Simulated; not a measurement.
One structure in several materials: (100) film, 7 layers, bare. Model cells with vacuum, each cut from its own PBE crystal and relaxed in the symmetry of the start; in-plane lattice held, smallest surface cell. Spin was allowed only where a name says so.

Candidates: KBr (rock salt); LiH (rock salt); MgO (rock salt); NaF (rock salt). No spin-orbit coupling.

Q: Put the candidates in order of gap, lowest first, for the program with PBE.

A: LiH (rock salt) (2.4 eV), MgO (rock salt) (3.6 eV), KBr (rock salt) (4.3 eV), NaF (rock salt) (5.7 eV)
